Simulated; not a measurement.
**Fluorite LaH2**

Level of theory: r²SCAN (PAW).

Numerical settings: plane-wave cutoff 500 eV, 12×12×12 k mesh, Fermi–Dirac smearing 0.05 eV, scalar-relativistic PAW data made under PBE.

Cell (relaxed at this level):

Space group Fm-3m (No. 225); a = 5.667 Å, b = 5.667 Å, c = 5.667 Å, α = 90.00°, β = 90.00°, γ = 90.00°

| atom | site | symmetry | x | y | z |
|---|---|---|---|---|---|
| La | 4a | m-3m | 0.0000 | 0.0000 | 0.0000 |
| H | 8c | -43m | 0.2500 | 0.2500 | 0.2500 |
(The calculation used a cell of 3 atoms; values per cell refer to that cell.)

```
Item      Value
--------  -----
band gap   none
```

Note: the relaxation could not lower the start's symmetry, so the cell can be a saddle point above a distorted one.

Spin–orbit coupling is not included.

Static lattice: no zero-point or thermal effects.

The program is an electronic-structure code.
